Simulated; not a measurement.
**Evanescent states of AgI (P6_3mc, wurtzite, 4 atoms a cell, 35.5 Å³ an atom, -2 GPa at this level) along the normal of (001)**

Computed with PBEsol (plane waves, PAW).

The gap is the functional's own, uncorrected, and κ follows it; spin-orbit coupling is left out.

Energies count from the valence-band top; κ is the least over a 12×12 mesh across the current.

```tsv
E (eV)	κ (1/Å)	where
0.04	0.065	Γ
0.12	0.083	Γ
0.20	0.096	Γ
0.28	?	Γ
0.36	?	Γ
0.44	?	Γ
0.52	?	Γ
0.60	?	Γ
0.68	?	Γ
0.76	?	Γ
0.84	?	Γ
0.92	?	Γ
1.00	0.090	Γ
1.08	0.075	Γ
1.16	0.055	Γ
```

### Question
Complete the blanks.

### Answer

- 0.28, κ (1/Å): 0.104
- 0.36, κ (1/Å): 0.111
- 0.44, κ (1/Å): 0.115
- 0.52, κ (1/Å): 0.117
- 0.60, κ (1/Å): 0.117
- 0.68, κ (1/Å): 0.115
- 0.76, κ (1/Å): 0.112
- 0.84, κ (1/Å): 0.107
- 0.92, κ (1/Å): 0.100
